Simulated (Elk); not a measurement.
## Several settings converged on AlSb (R3m, 2 atoms in the cell)

```yaml
crystal:
  lattice:
    - [0.00000, 3.06079, 3.06079]
    - [3.06079, 0.00000, 3.06079]
    - [3.06079, 3.06079, 0.00000]
  atoms:
    - { symbol: Al, position: [0.00472, 0.00472, 0.00472] }
    - { symbol: Sb, position: [0.25000, 0.25000, 0.25000] }
```

Base method: PBE, all-electron FP-LAPW, Elk's shipped species files, default APW+lo basis (Elk).

Base settings: xctype = 20; rgkmax = 7; stype = 3; swidth = 0.000367493 Ha; ngridk = 3 3 3; rmtscf = 0.96.

**The width of Fermi-Dirac smearing**

The mesh stays at the base's, so the ladder's end is converged at best in this setting alone.

Only quantities that move along the ladder and can be compared are tabulated; the gap is left out on so coarse a mesh.

| swidth | free energy less the last step's (meV/atom) |
|---|---|
| 0.0367493 Ha | -648.07 |
| 0.0183747 Ha | -100.42 |
| 0.00734986 Ha | -3.23 |
| 0.00367493 Ha | -0.06 |
| 0.000734986 Ha | 0.00 |

Widest swidth that holds the free energy within 5 meV/atom of the last step, with all finer ones: 0.00734986 Ha; the step before is off by 100 meV/atom.

**The SCF threshold**

Moved along: epsengy.

The mesh stays at the base's, so the ladder's end is converged at best in this setting alone.

Only quantities that move along the ladder and can be compared are tabulated; the gap is left out on so coarse a mesh.

```tsv
epspot	free energy less the last step's (meV/atom)
3.7e-05 Ha	-1.75
3.7e-06 Ha	0.04
3.7e-07 Ha	0.01
3.7e-08 Ha	0.00
3.7e-09 Ha	0.00
```

Coarsest epspot that holds the free energy within 0.5 meV/atom of the last step, with all finer ones: 3.7e-06 Ha; the step before is off by 1.8 meV/atom.

On the base run: the starting cell has typed, rounded lattice constants, without a prior relaxation at this level. Its lattice was rescaled by up to half a per cent. One atom was moved a little off its site on purpose. Values depend on the basis (sphere radii, cutoffs, local orbitals), which need not be converged.

Left out of this page: 5 runs of the series failed or unconverged.
